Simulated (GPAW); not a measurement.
A relaxation of the atoms of CsI (P4mm, 2 atoms in the cell) with GPAW.

Level of theory: PBEsol, GPAW PAW datasets PBEsol (made by gpaw-setup) (plane waves; GPAW 25.7.0).

The change in words: one atom moved by 0.15 angstrom; convergence.density: default → 1e-05 e/electron; optimizer: default → LBFGS; fmax: default → 0.1 eV/Å. Reference geometry:
```xyz
2
Lattice="4.5563 0.0000 0.0000 0.0000 4.5563 0.0000 0.0000 0.0000 4.5563" Properties=species:S:1:pos:R:3 pbc="T T T"
Cs     0.0000     0.0000     0.0000
I      2.2781     2.2781     2.2781
```

Reference input (self-consistent single point, DFT PBEsol, plane waves, GPAW PAW datasets PBEsol (made by gpaw-setup)): mode = pw; ecut = 600 eV; xc = PBEsol; kpts = 3 3 3; mesh shift (steps) = 0 0 0; occupations.name = fermi-dirac; occupations.width = 0.01 eV; nbands = -8; convergence.forces = 0.001 eV/Å; convergence.bands = -6; symmetry.symmorphic = false; symmetry.tolerance = 0.0005. This run's input differs from it in these lines:

```diff
@@ -1,2 +1,3 @@
 from ase import Atoms
+from ase.optimize import LBFGS
 from ase.units import GPa
@@ -8,3 +9,3 @@
                     [0.000000, 0.000000, 4.556290]],
-              positions=[[0.000000, 0.000000, 0.000000],
+              positions=[[0.000000, 0.000000, 0.150002],
                          [2.278145, 2.278145, 2.278145]],
@@ -17,3 +18,3 @@
             nbands=-8,
-            convergence={'forces': 0.001, 'bands': -6},
+            convergence={'forces': 0.001, 'density': 1e-05, 'bands': -6},
             symmetry={'symmorphic': False, 'tolerance': 0.0005},
@@ -23,2 +24,8 @@
 atoms.calc = calc
+
+opt = LBFGS(atoms, logfile='-')
+converged = opt.run(fmax=0.1, steps=40)
+print('Relaxation converged:', converged)
+print('Cell:', atoms.cell.cellpar().round(4))
+print(atoms.get_scaled_positions().round(5))
```

Log, with long lists cut:

```
     iter     time        total  log10-change:
                         energy   eigst   dens  force
iter:   1 --:--:--    -5.941236   +0.74
iter:   2 --:--:--    -5.901929   -0.73  -1.27
iter:   3 --:--:--    -5.708610   -0.28  -1.30
iter:   4 --:--:--    -5.709398   -1.65  -1.65
iter:   5 --:--:--    -5.706747c  -2.70  -1.67
iter:   6 --:--:--    -5.702687c  -3.25  -2.09
iter:   7 --:--:--    -5.702822c  -4.24  -2.37
iter:   8 --:--:--    -5.702867c  -4.91  -2.81
iter:   9 --:--:--    -5.702829c  -5.78  -3.09
iter:  10 --:--:--    -5.702855c  -5.87  -2.93
iter:  11 --:--:--    -5.702856c  -6.47  -3.57
iter:  12 --:--:--    -5.702856c  -7.99c -4.16
iter:  13 --:--:--    -5.702856c  -8.83c -4.30
iter:  14 --:--:--    -5.702856c  -8.34c -4.30
iter:  15 --:--:--    -5.702856c  -9.56c -4.49
iter:  16 --:--:--    -5.702856c  -9.34c -4.53
iter:  17 --:--:--    -5.702856c  -9.25c -4.58
iter:  18 --:--:--    -5.702856c  -9.98c -4.58
iter:  19 --:--:--    -5.702856c  -8.78c -4.59
iter:  20 --:--:--    -5.702856c -10.22c -5.15c
iter:  21 --:--:--    -5.702856c  -9.61c -5.18c -3.84c
Converged after 21 iterations.

Dipole moment: (0.000000, 0.000000, -7.470031) |e|*Ang

Energy contributions relative to reference atoms: (reference = -405175.069736)

Kinetic:         +6.669644
Potential:       -6.226679
External:        +0.000000
XC:              -6.099437
Entropy (-ST):   -0.000000
Local:           -0.046384
SIC:             +0.000000
--------------------------
Free energy:     -5.702856
Extrapolated:    -5.702856

Showing only first 2 kpts
 Kpt  Band  Eigenvalues  Occupancy
  0     6      2.44980    2.00000
  0     7      2.44980    2.00000
  0     8      6.27385    0.00000
  0     9      6.60466    0.00000

  1     6      2.33154    2.00000
  1     7      2.33154    2.00000
  1     8      7.23757    0.00000
  1     9      8.03891    0.00000

Fermi level: 4.07946

Gap: 3.824 eV
Transition (v -> c):
   [... lines left out ...]
LBFGS:    0 --:--:--       -5.702856        0.097888
Relaxation converged: True
Cell: [ 4.5563  4.5563  4.5563 90.     90.     90.    ]
[[0.      0.      0.03292]
 [0.5     0.5     0.5    ]]
Energy (eV): -5.702856
Stress tensor:
     0.000964     0.000000     0.000000
     0.000000     0.000964     0.000000
     0.000000     0.000000     0.001142
Stress (GPa, Voigt): [0.1544 0.1544 0.1829 0.     0.     0.    ]
```

The run converged. GPAW prints stress with tension positive. 

Summary of the result:
| Quantity | Value |
|---|---|
| Free energy E − TS (from the program's reference atoms) | -5.7029 eV |
| Top of the valence band (on the code's own zero) | 2.45 eV |
| Gap on the k-point mesh | 3.82 eV |
| Pressure | -0.16 GPa |
| Largest force (vector length) | 0.098 eV/Å |
| Relaxation steps | 0 |

The starting cell has typed, rounded lattice constants, without a prior relaxation at this level. Its lattice was rescaled by up to half a per cent. For this run, on top of that: one atom moved by 0.15 angstrom. Spin-orbit coupling is off. The largest force at the start, 0.098 eV/Å, already lies below the threshold of 0.1 eV/Å, so the optimizer stopped without moving an atom. Cs is still 0.15 angstrom off its site in the cubic CsCl-type structure, and the values above belong to this displaced geometry, not to a relaxed one.
